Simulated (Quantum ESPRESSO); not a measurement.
Output of a Quantum ESPRESSO run (abridged):

```
     G-vector sticks info
     --------------------
     sticks:   dense  smooth     PW     G-vecs:    dense   smooth      PW
     Sum        1789     891    285                39959    14157    2597

     bravais-lattice index     =            7
     lattice parameter (alat)  =       5.4589  a.u.
     unit-cell volume          =     295.7237 (a.u.)^3
     number of atoms/cell      =            3
     number of atomic types    =            2
     number of electrons       =        43.00
     number of Kohn-Sham states=           26
     kinetic-energy cutoff     =      50.0000  Ry
     charge density cutoff     =     400.0000  Ry
     scf convergence threshold =      1.0E-10
     mixing beta               =       0.7000
     number of iterations used =            8  plain     mixing
     Exchange-correlation= PBESOL
                           (   1   4  10   8   0   0   0)

     crystal axes: (cart. coord. in units of alat)
               a(1) = (   0.500000  -0.500000   1.817910 )
               a(2) = (   0.500000   0.500000   1.817910 )
               a(3) = (  -0.500000  -0.500000   1.817910 )

     reciprocal axes: (cart. coord. in units 2 pi/alat)
               b(1) = (  1.000000 -1.000000  0.000000 )
               b(2) = (  0.000000  1.000000  0.275041 )
               b(3) = ( -1.000000  0.000000  0.275041 )

     ./ti_pbe_v1.4.uspp.F.UPF
     Pseudo is Ultrasoft + core correction, Zval = 12.0
     Using radial grid of  851 points,  6 beta functions with:
     Q(r) pseudized with  6 coefficients,  rinner =    1.000   1.000   1.000
                                                       1.000   1.000

     ./Cu_pbe_v1.2.uspp.F.UPF
     Pseudo is Ultrasoft + core correction, Zval = 19.0
     Using radial grid of  867 points,  6 beta functions with:
     Q(r) pseudized with  8 coefficients,  rinner =    1.150   1.150   1.150
                                                       1.150   1.150

     atomic species   valence    mass     pseudopotential
     Ti               12.00    47.86700     Ti( 1.00)
     Cu               19.00    63.54600     Cu( 1.00)

     16 Sym. Ops., with inversion, found

     point group D_4h(4/mmm)
     there are 10 classes
   Cartesian axes

     site n.     atom                  positions (alat units)
         1        Ti     tau(   1) = (   0.0000000   0.0000000   2.4045856  )
         2        Ti     tau(   2) = (   0.0000000   0.0000000   1.2312339  )
         3        Cu     tau(   3) = (   0.0000000   0.0000000   0.0000000  )

   Crystallographic axes

     site n.     atom                  positions (cryst. coord.)
         1        Ti     tau(   1) = (  0.0000000  0.6613600  0.6613600  )
         2        Ti     tau(   2) = (  0.0000000  0.3386400  0.3386400  )
         3        Cu     tau(   3) = (  0.0000000  0.0000000  0.0000000  )

     number of k points=    99  Gaussian smearing, width (Ry)=  0.0037
                       cart. coord. in units 2pi/alat
        k(    1) = (   0.0000000   0.0000000   0.0275041), wk =   0.0040000
        k(    2) = (  -0.1000000   0.0000000   0.0550082), wk =   0.0160000
        k(    3) = (  -0.2000000   0.0000000   0.0825123), wk =   0.0160000
   [... 96 lines left out ...]

     Dense  grid:    39959 G-vectors     FFT dimensions: (  72,  72,  72)

     Smooth grid:    14157 G-vectors     FFT dimensions: (  48,  48,  48)

     Initial potential from superposition of free atoms

     starting charge      39.9999, renormalised to      43.0000

     negative rho (up, down):  3.043E-03 0.000E+00

     Self-consistent Calculation

     iteration #  1     ecut=    50.00 Ry     beta= 0.70
     Davidson diagonalization with overlap

---- Real-time Memory Report at c_bands before calling an iterative solver
           185 MiB given to the printing process from OS
           120 MiB allocation reported by mallinfo(arena+hblkhd)
------------------
     ethr =  1.00E-02,  avg # of iterations =  5.3

     negative rho (up, down):  4.662E-05 0.000E+00

     total energy              =    -572.83889643 Ry
     estimated scf accuracy    <      87.42656390 Ry

     iteration #  2     ecut=    50.00 Ry     beta= 0.70
     Davidson diagonalization with overlap

---- Real-time Memory Report at c_bands before calling an iterative solver
           268 MiB given to the printing process from OS
           138 MiB allocation reported by mallinfo(arena+hblkhd)
------------------
     ethr =  1.00E-02,  avg # of iterations =  9.4

     negative rho (up, down):  2.175E-04 0.000E+00

     total energy              =    -598.77534124 Ry
     estimated scf accuracy    <     417.25574400 Ry

     iteration #  3     ecut=    50.00 Ry     beta= 0.70
     Davidson diagonalization with overlap

---- Real-time Memory Report at c_bands before calling an iterative solver
           268 MiB given to the printing process from OS
           138 MiB allocation reported by mallinfo(arena+hblkhd)
------------------
     ethr =  1.00E-02,  avg # of iterations =  6.3

     negative rho (up, down):  5.136E-04 0.000E+00

     total energy              =    -644.83353698 Ry
     estimated scf accuracy    <      34.59558428 Ry

   [... 24 blocks of this kind left out ...]

     iteration # 28     ecut=    50.00 Ry     beta= 0.70
     Davidson diagonalization with overlap

---- Real-time Memory Report at c_bands before calling an iterative solver
           272 MiB given to the printing process from OS
           141 MiB allocation reported by mallinfo(arena+hblkhd)
------------------
     ethr =  1.48E-10,  avg # of iterations =  2.5

     negative rho (up, down):  1.720E-03 0.000E+00

     total energy              =    -641.54752399 Ry
     estimated scf accuracy    <          8.4E-09 Ry

     iteration # 29     ecut=    50.00 Ry     beta= 0.70
     Davidson diagonalization with overlap

---- Real-time Memory Report at c_bands before calling an iterative solver
           272 MiB given to the printing process from OS
           141 MiB allocation reported by mallinfo(arena+hblkhd)
------------------
     ethr =  1.94E-11,  avg # of iterations =  4.5

     negative rho (up, down):  1.720E-03 0.000E+00

     End of self-consistent calculation

          k = 0.0000 0.0000 0.0275 (  1759 PWs)   bands (ev):

   -98.1238 -55.5209 -55.5209 -55.4639 -41.6381 -41.4882 -18.0950 -17.7658
   -17.7658 -17.6148 -17.5580 -17.5580   7.4428  10.7697  10.8905  11.7388
    11.8270  11.8270  12.0805  13.4533  14.3011  15.4546  16.4580  16.4580
    17.3403  17.5538

     occupation numbers
     1.0000   1.0000   1.0000   1.0000   1.0000   1.0000   1.0000   1.0000
     1.0000   1.0000   1.0000   1.0000   1.0000   1.0000   1.0000   1.0000
     1.0000   1.0000   1.0000   1.0000   1.0000   0.0000   0.0000   0.0000
     0.0000   0.0000

          k =-0.1000 0.0000 0.0550 (  1757 PWs)   bands (ev):

   -98.1238 -55.5222 -55.5209 -55.4638 -41.6299 -41.4877 -18.0857 -17.8226
   -17.7575 -17.6015 -17.5924 -17.5597   7.6884  10.8218  10.9359  11.5585
    11.8295  12.0177  12.0363  13.5847  14.2333  15.4872  16.1933  16.3864
    16.8225  17.1305

     occupation numbers
     1.0000   1.0000   1.0000   1.0000   1.0000   1.0000   1.0000   1.0000
     1.0000   1.0000   1.0000   1.0000   1.0000   1.0000   1.0000   1.0000
     1.0000   1.0000   1.0000   1.0000   1.0000   0.0000   0.0000   0.0000
     0.0000   0.0000

   [... 97 blocks of this kind left out ...]

     the Fermi energy is    15.0711 ev

!    total energy              =    -641.54752399 Ry
     estimated scf accuracy    <          1.4E-11 Ry
     smearing contrib. (-TS)   =      -0.00011259 Ry
     internal energy E=F+TS    =    -641.54741140 Ry

     The total energy is F=E-TS. E is the sum of the following terms:
     one-electron contribution =    -392.51372681 Ry
     hartree contribution      =     215.79378855 Ry
     xc contribution           =     -74.06669897 Ry
     ewald contribution        =    -390.76077417 Ry

     convergence has been achieved in  29 iterations

     negative rho (up, down):  1.720E-03 0.000E+00

     Forces acting on atoms (cartesian axes, Ry/au):

     atom    1 type  1   force =     0.00000000    0.00000000   -0.00056129
     atom    2 type  1   force =     0.00000000    0.00000000    0.00056129
     atom    3 type  2   force =    -0.00000000    0.00000000    0.00000000

     Total force =     0.000794     Total SCF correction =     0.000024

     negative rho (up, down):  1.720E-03 0.000E+00
          total   stress  (Ry/bohr**3)                   (kbar)     P=       19.44
   0.00012897   0.00000000  -0.00000000           18.97        0.00       -0.00
   0.00000000   0.00012897   0.00000000            0.00       18.97        0.00
  -0.00000000   0.00000000   0.00013849           -0.00        0.00       20.37

   JOB DONE.
```

Task: Write an input that gives this output.

Result: Other spellings and defaults could give the same log, and not every line can be read from it. The input that was run (DFT, PBEsol, plane waves, SSSP 1.1.2 efficiency (PBE) pseudopotentials):

```fortran
&control
 calculation = 'scf'
 prefix = 'Ti2Cu'
 outdir = './tmp/'
 pseudo_dir = './'
 verbosity = 'high'
 tprnfor = .true.
 tstress = .true.
/
&system
 ibrav = 7
 celldm(1) = 5.4588934302
 celldm(3) = 3.635819576962
 nat = 3
 ntyp = 2
 ecutwfc = 50
 ecutrho = 400
 occupations = 'smearing'
 smearing = 'gauss'
 degauss = 0.0036749
 input_dft = 'pbesol'
/
&electrons
 conv_thr = 1.0d-10
 mixing_beta = 0.7
/
ATOMIC_SPECIES
Ti    47.8670  ti_pbe_v1.4.uspp.F.UPF
Cu    63.5460  Cu_pbe_v1.2.uspp.F.UPF
ATOMIC_POSITIONS crystal
Ti    0.0000000000    0.6613600000    0.6613600000
Ti    0.0000000000    0.3386400000    0.3386400000
Cu    0.0000000000    0.0000000000    0.0000000000
K_POINTS automatic
10 10 10  1 1 1
```

The starting cell comes from a database of computed structures (which also holds hypothetical and non-ambient phases and stackings), without a prior relaxation at this level. Its lattice was rescaled by a random factor within 2.5 % of one. Spin polarisation is off.
